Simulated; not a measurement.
**By hand: formation energy of the neutral V_Cl + V_Na in NaCl (rock salt, Fm-3m)**

This concerns the formation energy of the neutral V_Cl + V_Na in NaCl (rock salt, Fm-3m). Reaction: 7 NaCl (rock salt) → cell A.

A: a supercell of 16 sites of NaCl (rock salt, Fm-3m) with one empty Na site amid 5 Cl and the empty Cl site; one empty Cl site amid 5 Na and the empty Na site; the closest two of these centres are 2.8 Å apart; spin state with PBE: run without spin.

The program with PAW potentials; structures come from PBE relaxations, nuclei static, no net charge. The program runs with its PAW set soft_1. Other levels take these structures. The lattices are those relaxed with PBE, so at other levels the solids can be strained, which adds to the spread. A dispersion term (D3(BJ), or D4 for r2SCAN) was computed beside these levels and is taken off wherever the name lacks it. Space groups of crystals are read within 0.01 Å. The cell is small for its defects, so this is an ordered compound on the host's lattice rather than an isolated defect. Cell A has symmetry I4mm within 0.02 Å and got no random move, so less symmetric positions, which may lie lower, weren't tried.

Total energies of the cells in eV, at zero smearing width. They compare only within one column; the weights balance every element.

```csv
cell,atoms,weight,r2SCAN,RPBE
A: NaCl:V_Cl + V_Na,14,+1,-18032.96725,-18030.96311
NaCl (rock salt),16,−7/8,-20610.58926,-20607.89462
```

r2SCAN: (-18032.96725) − 7/8 × (-20610.58926) = 1.298 eV.

RPBE: (-18030.96311) − 7/8 × (-20607.89462) = 0.945 eV.
